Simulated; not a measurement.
A frame of ab initio MD of a melt of Al48O74H2 on fcc Al (001) on one leg of its quench (2670 K at the leg's start), 630 fs into this leg, kinetic temperature 2704 K, at a set volume with crystal atoms held. The leg lasts 0.6 ps and starts with fresh velocities, so the frame isn't in equilibrium. It is a model cell: composition and starting density were chosen by hand.

```yaml
crystal:
  lattice:
    - [11.43240, 0.00000, 0.00000]
    - [0.00000, 11.43240, 0.00000]
    - [0.00000, 0.00000, 19.32493]
  atoms:
    - { symbol: Al, position: [0.12500, 0.12500, 0.01552] }
    - { symbol: Al, position: [0.12500, 0.37499, 0.01552] }
    - { symbol: Al, position: [0.12500, 0.62498, 0.01552] }
    - { symbol: Al, position: [0.12500, 0.87497, 0.01552] }
    - { symbol: Al, position: [0.37499, 0.12500, 0.01552] }
    - { symbol: Al, position: [0.37499, 0.37499, 0.01552] }
    - { symbol: Al, position: [0.37499, 0.62498, 0.01552] }
    - { symbol: Al, position: [0.37499, 0.87497, 0.01552] }
    - { symbol: Al, position: [0.62498, 0.12500, 0.01552] }
    - { symbol: Al, position: [0.62498, 0.37499, 0.01552] }
    - { symbol: Al, position: [0.62498, 0.62498, 0.01552] }
    - { symbol: Al, position: [0.62498, 0.87497, 0.01552] }
    - { symbol: Al, position: [0.87497, 0.12500, 0.01552] }
    - { symbol: Al, position: [0.87497, 0.37499, 0.01552] }
    - { symbol: Al, position: [0.87497, 0.62498, 0.01552] }
    - { symbol: Al, position: [0.87497, 0.87497, 0.01552] }
    - { symbol: Al, position: [0.00000, 0.00000, 0.12010] }
    - { symbol: Al, position: [0.00000, 0.24999, 0.12010] }
    - { symbol: Al, position: [0.00000, 0.49998, 0.12010] }
    - { symbol: Al, position: [0.00000, 0.74997, 0.12010] }
    - { symbol: Al, position: [0.24999, 0.00000, 0.12010] }
    - { symbol: Al, position: [0.24999, 0.24999, 0.12010] }
    - { symbol: Al, position: [0.24999, 0.49998, 0.12010] }
    - { symbol: Al, position: [0.24999, 0.74997, 0.12010] }
    - { symbol: Al, position: [0.49998, 0.00000, 0.12010] }
    - { symbol: Al, position: [0.49998, 0.24999, 0.12010] }
    - { symbol: Al, position: [0.49998, 0.49998, 0.12010] }
    - { symbol: Al, position: [0.49998, 0.74997, 0.12010] }
    - { symbol: Al, position: [0.74997, 0.00000, 0.12010] }
    - { symbol: Al, position: [0.74997, 0.24999, 0.12010] }
    - { symbol: Al, position: [0.74997, 0.49998, 0.12010] }
    - { symbol: Al, position: [0.74997, 0.74997, 0.12010] }
    - { symbol: Al, position: [0.12500, 0.12500, 0.22468] }
    - { symbol: Al, position: [0.12500, 0.37499, 0.22468] }
    - { symbol: Al, position: [0.12500, 0.62498, 0.22468] }
    - { symbol: Al, position: [0.12500, 0.87497, 0.22468] }
    - { symbol: Al, position: [0.37499, 0.12500, 0.22468] }
    - { symbol: Al, position: [0.37499, 0.37499, 0.22468] }
    - { symbol: Al, position: [0.37499, 0.62498, 0.22468] }
    - { symbol: Al, position: [0.37499, 0.87497, 0.22468] }
    - { symbol: Al, position: [0.62498, 0.12500, 0.22468] }
    - { symbol: Al, position: [0.62498, 0.37499, 0.22468] }
    - { symbol: Al, position: [0.62498, 0.62498, 0.22468] }
    - { symbol: Al, position: [0.62498, 0.87497, 0.22468] }
    - { symbol: Al, position: [0.87497, 0.12500, 0.22468] }
    - { symbol: Al, position: [0.87497, 0.37499, 0.22468] }
    - { symbol: Al, position: [0.87497, 0.62498, 0.22468] }
    - { symbol: Al, position: [0.87497, 0.87497, 0.22468] }
    - { symbol: Al, position: [0.00000, 0.00000, 0.32926] }
    - { symbol: Al, position: [0.00000, 0.24999, 0.32926] }
    - { symbol: Al, position: [0.00000, 0.49998, 0.32926] }
    - { symbol: Al, position: [0.00000, 0.74997, 0.32926] }
    - { symbol: Al, position: [0.24999, 0.00000, 0.32926] }
    - { symbol: Al, position: [0.24999, 0.24999, 0.32926] }
    - { symbol: Al, position: [0.24999, 0.49998, 0.32926] }
    - { symbol: Al, position: [0.24999, 0.74997, 0.32926] }
    - { symbol: Al, position: [0.49998, 0.00000, 0.32926] }
    - { symbol: Al, position: [0.49998, 0.24999, 0.32926] }
    - { symbol: Al, position: [0.49998, 0.49998, 0.32926] }
    - { symbol: Al, position: [0.49998, 0.74997, 0.32926] }
    - { symbol: Al, position: [0.74997, 0.00000, 0.32926] }
    - { symbol: Al, position: [0.74997, 0.24999, 0.32926] }
    - { symbol: Al, position: [0.74997, 0.49998, 0.32926] }
    - { symbol: Al, position: [0.74997, 0.74997, 0.32926] }
    - { symbol: Al, position: [0.38637, 0.67748, 0.65538] }
    - { symbol: Al, position: [0.51448, 0.29369, 0.89185] }
    - { symbol: Al, position: [0.26249, 0.97839, 0.62000] }
    - { symbol: Al, position: [0.93642, 0.81698, 0.72562] }
    - { symbol: Al, position: [0.42067, 0.64847, 0.46630] }
    - { symbol: Al, position: [0.99147, 0.01619, 0.62146] }
    - { symbol: Al, position: [0.85994, 0.97629, 0.50326] }
    - { symbol: Al, position: [0.80326, 0.93349, 0.87472] }
    - { symbol: Al, position: [0.18576, 0.10764, 0.73996] }
    - { symbol: Al, position: [0.80813, 0.39328, 0.59739] }
    - { symbol: Al, position: [0.63108, 0.10548, 0.47364] }
    - { symbol: Al, position: [0.49646, 0.03960, 0.64392] }
    - { symbol: Al, position: [0.61209, 0.10141, 0.79418] }
    - { symbol: Al, position: [0.53491, 0.54954, 0.89678] }
    - { symbol: Al, position: [0.02612, 0.23534, 0.87552] }
    - { symbol: Al, position: [0.39872, 0.23668, 0.76375] }
    - { symbol: Al, position: [0.14589, 0.66173, 0.73919] }
    - { symbol: Al, position: [0.57968, 0.88389, 0.53586] }
    - { symbol: Al, position: [0.14240, 0.69546, 0.58833] }
    - { symbol: Al, position: [0.84560, 0.52029, 0.45043] }
    - { symbol: Al, position: [0.69425, 0.71006, 0.84196] }
    - { symbol: Al, position: [0.55343, 0.34156, 0.63720] }
    - { symbol: Al, position: [0.74552, 0.38485, 0.81222] }
    - { symbol: Al, position: [0.30310, 0.89605, 0.76434] }
    - { symbol: Al, position: [0.96880, 0.72743, 0.86765] }
    - { symbol: Al, position: [0.64725, 0.58559, 0.69834] }
    - { symbol: Al, position: [0.79011, 0.77359, 0.45519] }
    - { symbol: Al, position: [0.08946, 0.06333, 0.43565] }
    - { symbol: Al, position: [0.48449, 0.49544, 0.77610] }
    - { symbol: Al, position: [0.50976, 0.36170, 0.48300] }
    - { symbol: Al, position: [0.56541, 0.80143, 0.72159] }
    - { symbol: Al, position: [0.10543, 0.98623, 0.88788] }
    - { symbol: Al, position: [0.38288, 0.06263, 0.47461] }
    - { symbol: Al, position: [0.72604, 0.11708, 0.63422] }
    - { symbol: Al, position: [0.99752, 0.46464, 0.68287] }
    - { symbol: Al, position: [0.23771, 0.73528, 0.87220] }
    - { symbol: Al, position: [0.09803, 0.64050, 0.45826] }
    - { symbol: Al, position: [0.85306, 0.22577, 0.46558] }
    - { symbol: Al, position: [0.07772, 0.22063, 0.56959] }
    - { symbol: Al, position: [0.23511, 0.43388, 0.82317] }
    - { symbol: Al, position: [0.49445, 0.90545, 0.86696] }
    - { symbol: Al, position: [0.65301, 0.59784, 0.51107] }
    - { symbol: Al, position: [0.88808, 0.66377, 0.59393] }
    - { symbol: Al, position: [0.76241, 0.17970, 0.88240] }
    - { symbol: Al, position: [0.93269, 0.23452, 0.71150] }
    - { symbol: Al, position: [0.27740, 0.48188, 0.55462] }
    - { symbol: Al, position: [0.97922, 0.44547, 0.89537] }
    - { symbol: Al, position: [0.09813, 0.37597, 0.45521] }
    - { symbol: O, position: [0.74174, 0.20297, 0.79580] }
    - { symbol: O, position: [0.51448, 0.20924, 0.81971] }
    - { symbol: O, position: [0.34013, 0.04593, 0.56801] }
    - { symbol: O, position: [0.19301, 0.85640, 0.56679] }
    - { symbol: O, position: [0.73951, 0.16899, 0.41906] }
    - { symbol: O, position: [0.87994, 0.11585, 0.67405] }
    - { symbol: O, position: [0.58935, 0.43036, 0.84565] }
    - { symbol: O, position: [0.10262, 0.08022, 0.52833] }
    - { symbol: O, position: [0.84279, 0.36771, 0.50154] }
    - { symbol: O, position: [0.21456, 0.58983, 0.82273] }
    - { symbol: O, position: [0.51411, 0.38625, 0.38221] }
    - { symbol: O, position: [0.35418, 0.83866, 0.84712] }
    - { symbol: O, position: [0.37381, 0.40891, 0.76918] }
    - { symbol: O, position: [0.17942, 0.33755, 0.53396] }
    - { symbol: O, position: [0.75884, 0.88165, 0.95791] }
    - { symbol: O, position: [0.51331, 0.42440, 0.94905] }
    - { symbol: O, position: [0.23267, 0.78454, 0.71197] }
    - { symbol: O, position: [0.82969, 0.11134, 0.52877] }
    - { symbol: O, position: [0.39188, 0.98682, 0.95458] }
    - { symbol: O, position: [0.66543, 0.62255, 0.93296] }
    - { symbol: O, position: [0.80281, 0.64183, 0.49965] }
    - { symbol: O, position: [0.03051, 0.70394, 0.66595] }
    - { symbol: O, position: [0.21362, 0.39115, 0.38811] }
    - { symbol: O, position: [0.24114, 0.99468, 0.42578] }
    - { symbol: O, position: [0.40964, 0.22481, 0.95068] }
    - { symbol: O, position: [0.53450, 0.87850, 0.61946] }
    - { symbol: O, position: [0.99505, 0.50781, 0.45421] }
    - { symbol: O, position: [0.39618, 0.71611, 0.39183] }
    - { symbol: O, position: [0.07854, 0.50025, 0.73685] }
    - { symbol: O, position: [0.15756, 0.99422, 0.79335] }
    - { symbol: O, position: [0.67706, 0.49601, 0.58417] }
    - { symbol: O, position: [0.53898, 0.73060, 0.51107] }
    - { symbol: O, position: [0.93150, 0.57993, 0.86362] }
    - { symbol: O, position: [0.99502, 0.30847, 0.62758] }
    - { symbol: O, position: [0.92541, 0.71196, 0.41248] }
    - { symbol: O, position: [0.72077, 0.28529, 0.61743] }
    - { symbol: O, position: [0.03274, 0.64428, 0.53796] }
    - { symbol: O, position: [0.10801, 0.37796, 0.87362] }
    - { symbol: O, position: [0.61252, 0.10606, 0.57337] }
    - { symbol: O, position: [0.56073, 0.76303, 0.85254] }
    - { symbol: O, position: [0.13686, 0.12628, 0.92094] }
    - { symbol: O, position: [0.65922, 0.26024, 0.93634] }
    - { symbol: O, position: [0.77709, 0.67768, 0.65589] }
    - { symbol: O, position: [0.95437, 0.94429, 0.88610] }
    - { symbol: O, position: [0.06293, 0.74853, 0.79635] }
    - { symbol: O, position: [0.25021, 0.20726, 0.79039] }
    - { symbol: O, position: [0.01121, 0.24423, 0.47964] }
    - { symbol: O, position: [0.69739, 0.69047, 0.40463] }
    - { symbol: O, position: [0.73862, 0.87965, 0.52201] }
    - { symbol: O, position: [0.13815, 0.75879, 0.40130] }
    - { symbol: O, position: [0.41686, 0.21608, 0.43424] }
    - { symbol: O, position: [0.81953, 0.79194, 0.85271] }
    - { symbol: O, position: [0.49789, 0.00331, 0.79911] }
    - { symbol: O, position: [0.92466, 0.50333, 0.61425] }
    - { symbol: O, position: [0.24029, 0.57441, 0.61911] }
    - { symbol: O, position: [0.35808, 0.01812, 0.71176] }
    - { symbol: O, position: [0.71331, 0.03022, 0.86289] }
    - { symbol: O, position: [0.27448, 0.59658, 0.50049] }
    - { symbol: O, position: [0.50802, 0.98659, 0.47023] }
    - { symbol: O, position: [0.89336, 0.17182, 0.92792] }
    - { symbol: O, position: [0.69020, 0.57720, 0.78820] }
    - { symbol: O, position: [0.01820, 0.18350, 0.78171] }
    - { symbol: O, position: [0.61970, 0.03949, 0.69390] }
    - { symbol: O, position: [0.85336, 0.37518, 0.86917] }
    - { symbol: O, position: [0.80738, 0.97607, 0.42420] }
    - { symbol: O, position: [0.16739, 0.83875, 0.92350] }
    - { symbol: O, position: [0.86431, 0.36845, 0.73231] }
    - { symbol: O, position: [0.25065, 0.63983, 0.95398] }
    - { symbol: O, position: [0.41436, 0.38636, 0.56282] }
    - { symbol: O, position: [0.11939, 0.09666, 0.65572] }
    - { symbol: O, position: [0.61127, 0.41684, 0.70981] }
    - { symbol: O, position: [0.96634, 0.72252, 0.96086] }
    - { symbol: O, position: [0.53420, 0.51073, 0.46127] }
    - { symbol: O, position: [0.47009, 0.22498, 0.67475] }
    - { symbol: H, position: [0.34642, 0.39863, 0.89176] }
    - { symbol: H, position: [0.60468, 0.24110, 0.51146] }
```

Computed with PBE, scalar-relativistic without spin-orbit coupling (plane waves to 420 eV, PAW). Sampling: the zone centre alone; Fermi-Dirac width 0.1 eV; no spin polarisation. One k-point is coarse where levels lie close to the Fermi energy, as here: forces can move by some tenths of an eV/Å on a denser mesh.

Question: Give the forces on the atoms.

Answer: 
```
atom      Fx     Fy     Fz
-----  -----  -----  -----
Al1     0.29   0.00   0.24
Al2    -0.29   0.16   0.18
Al3     0.23  -0.13  -0.32
Al4     0.13  -0.33   0.35
Al5     0.23  -1.46  -1.09
Al6     0.46  -0.58  -1.41
Al7    -0.38   0.44  -0.43
Al8     0.36  -0.25   0.62
Al9     0.22   0.17   0.50
Al10    0.27  -0.06  -0.02
Al11   -0.31   0.64   3.06
Al12    0.40   0.23  -0.25
Al13    0.21  -0.20   1.17
Al14    0.31   0.56   0.55
Al15    0.49  -0.42  -0.23
Al16    1.59  -0.23   0.52
Al17    0.02   0.00   0.45
Al18    0.00  -0.05   0.47
Al19    0.00   0.19   0.70
Al20    0.08  -0.03   0.87
Al21   -0.07   0.08   0.60
Al22    0.12  -0.16   0.54
Al23    0.14   0.21   0.63
Al24   -0.07  -0.05   0.32
Al25   -0.03   0.08   0.68
Al26    0.09   0.12   0.42
Al27    0.09   0.04   0.82
Al28    0.06   0.05   0.55
Al29    0.04   0.02   0.93
Al30   -0.05  -0.01   0.57
Al31   -0.26   0.05   0.52
Al32   -0.01  -0.11   0.50
Al33   -0.10  -0.06  -0.66
Al34   -0.15  -0.08  -0.74
Al35   -0.05   0.10  -0.54
Al36   -0.03   0.00  -0.46
Al37    0.02  -0.11  -0.61
Al38    0.00  -0.02  -0.60
Al39    0.05   0.05  -0.67
Al40    0.04  -0.10  -0.27
Al41    0.02   0.00  -0.57
Al42   -0.13   0.06  -1.04
Al43   -0.10   0.03  -0.51
Al44    0.00  -0.21  -0.49
Al45    0.10   0.03  -0.37
Al46    0.26  -0.07  -0.74
Al47    0.04   0.15  -0.49
Al48   -0.05  -0.06  -0.42
Al49   -0.61  -0.20  -1.12
Al50   -0.35  -0.11  -0.55
Al51   -0.29  -0.12  -0.54
Al52    0.42   0.07   1.61
Al53    0.24   0.08   0.65
Al54   -0.18   0.28   0.54
Al55    0.15   0.96  -1.14
Al56   -0.16  -0.30   1.21
Al57    0.37  -0.21  -0.50
Al58   -0.81   0.04   1.45
Al59   -0.09   1.56  -1.56
Al60    0.80   0.57  -1.24
Al61    0.41  -0.62   1.25
Al62    0.17  -0.38   0.09
Al63    0.10  -0.42  -0.37
Al64   -0.20   0.21  -3.14
Al65   -0.27   0.04   0.46
Al66   -0.22   1.71   2.15
Al67   -5.39  -4.31   1.64
Al68    1.26  -0.42  -1.12
Al69    1.06  -1.52   2.46
Al70   -0.81  -1.01   0.02
Al71    1.86  -1.56   2.64
Al72    5.97  -4.27   2.40
Al73   -2.49   0.93   0.64
Al74    1.86   2.73  -1.95
Al75   -0.53   0.40   1.41
Al76   -1.12   0.90  -1.17
Al77    1.73  -1.34  -2.71
Al78   -0.10   1.43   0.21
Al79    1.06  -2.46  -1.57
Al80   -1.24   1.29  -2.02
Al81   -1.70  -2.46   0.60
Al82    0.12  -1.54  -0.93
Al83    1.39   3.65   2.88
Al84    0.54  -2.94  -0.97
Al85    1.51  -3.72   0.29
Al86    0.81  -0.22  -0.63
Al87   -1.33   1.16  -4.75
Al88   -0.52   0.34   0.69
Al89   -1.42  -0.48   0.55
Al90    2.27  -0.24  -1.18
Al91    1.92   2.27  -0.35
Al92    1.82   0.31   2.29
Al93    4.01   1.86  -0.62
Al94   -1.68  -1.85  -1.10
Al95   -0.54   0.80  -1.41
Al96   -0.32  -1.49  -2.38
Al97   -4.49   2.22  -0.08
Al98    1.31   1.89   0.26
Al99   -8.05  -6.13  -5.85
Al100   1.34  -2.73   0.74
Al101  -0.94   0.76  -2.62
Al102   2.18   1.35   1.91
Al103   1.19   1.19  -1.73
Al104   0.92   0.08   0.70
Al105  -1.60  -0.91   1.18
Al106  -3.60  -0.84   0.84
Al107   1.43  -2.30   1.18
Al108   0.68   0.59   1.17
Al109   0.64   2.36   1.60
Al110   1.28  -5.97   0.89
Al111  -1.75   4.40   0.18
Al112  -0.61  -1.21   0.41
O113   -1.19   1.99  -0.53
O114   -0.85   0.88  -0.36
O115    5.77   3.63  -4.07
O116    0.28  -1.54   2.46
O117   -1.99   1.59  -2.43
O118   -2.13  -3.50  -2.86
O119    0.95  -2.90  -2.00
O120   -0.54  -0.39   1.59
O121   -1.98   2.04   0.37
O122    1.00   2.29  -0.66
O123    0.23  -4.59  -0.08
O124   -1.98  -0.76  -1.60
O125   -4.00  -3.87  -0.84
O126    0.63   2.61   0.16
O127   -1.49  -0.04   1.20
O128   -0.97  -1.09   3.78
O129    1.94  -0.27   0.17
O130   -0.72   2.40   1.89
O131    0.48   0.29  -0.48
O132    0.73  -0.21  -3.18
O133    0.08  -0.81   5.37
O134   -0.04   0.17  -0.68
O135   -0.48  -1.43   1.71
O136    1.32   1.53  -0.05
O137    0.36   1.38   0.23
O138   -1.19   1.42   1.41
O139    4.45  -1.71  -1.59
O140   -1.45   1.25  -0.83
O141    9.51   4.23   8.15
O142    1.46  -3.26   1.52
O143   -0.59   0.66  -0.59
O144    0.52  -0.99  -0.09
O145    0.84  -0.14   0.25
O146    0.25  -1.14   1.87
O147   -0.40   1.40  -0.84
O148   -3.07  -3.87   1.87
O149   -0.41   1.95   0.75
O150    0.43  -1.46  -0.92
O151   -1.48  -2.66  -1.46
O152   -1.24   2.83   0.03
O153   -1.30   0.84  -0.38
O154   -0.65  -1.21  -0.16
O155   -0.62   0.33   0.29
O156    1.53   0.40  -0.04
O157   -1.33   1.40   1.01
O158    2.93   2.25  -0.70
O159    0.04   0.44  -1.62
O160   -2.34   0.39  -0.24
O161   -1.43  -1.80   0.69
O162    0.77  -1.05  -1.05
O163    0.40  -1.83   1.01
O164    0.25  -2.64  -2.69
O165    0.20  -2.03   1.64
O166   -3.23   2.21  -2.85
O167   -0.77   2.15   3.15
O168   -2.68  -0.78  -3.02
O169   -5.73   5.62  -1.68
O170    0.07   1.93  -3.68
O171    3.65  -1.13   0.56
O172    1.23   0.14  -0.96
O173    1.21   1.39   0.06
O174    0.45   0.81   1.46
O175    3.50   1.86   2.60
O176    0.84  -2.10   1.86
O177   -0.91  -1.86  -5.13
O178   -1.73   2.55   0.09
O179    0.08   1.31  -0.47
O180   -0.26   0.33  -0.13
O181    1.36   0.65  -0.12
O182    1.54  -0.64  -0.10
O183   -1.46   2.10   0.50
O184   -0.02   0.69   1.14
O185    0.30   4.89   2.91
O186   -0.66  -0.79   0.88
H187   -1.25   0.18  -0.47
H188   -0.79   2.20  -0.68
```
(forces in eV/Å)
